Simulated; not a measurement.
**Ta2O5: response to strain**

The parent structure is Ta₂O₅ (space group Pmmm, No. 47; a = 3.670 Å, b = 3.859 Å, c = 6.433 Å; a cell from a computed database, its experimental status unchecked). Axes: x, y, z lie along a, b, c of the conventional cell.

Strains are applied to the cell and any free atomic positions relax; under biaxial strain the out-of-plane vector relaxes too.

The values are results of PBEsol (plane waves to 420 eV, PAW, spin-orbit coupling left out), not measurements.

For the base:

The band gap comes out as 0.32 eV.

Q: The aim is a band gap between 0.54 eV and 0.62 eV. Which of these changes reaches it?
(A) isotropic strain −5.24 %
(B) biaxial strain +0.79 %, plane normal [001], relaxed out of plane
(C) biaxial strain −0.83 %, plane normal [001], relaxed out of plane

A: A, isotropic strain −5.24 %. It gives 0.58 eV; biaxial strain +0.79 %, plane normal [001], relaxed out of plane gives 0.28 eV; biaxial strain −0.83 %, plane normal [001], relaxed out of plane gives 0.38 eV. Changes not listed may reach it too

Spin-orbit coupling, missing from the scalar runs, can matter with Ta. Stability against distortions was not tested. The zero or small gap of Ta2O5 under biaxial strain +0.79 %, plane normal [001], relaxed out of plane can change with the level of theory.

The program is a code for electronic structure.
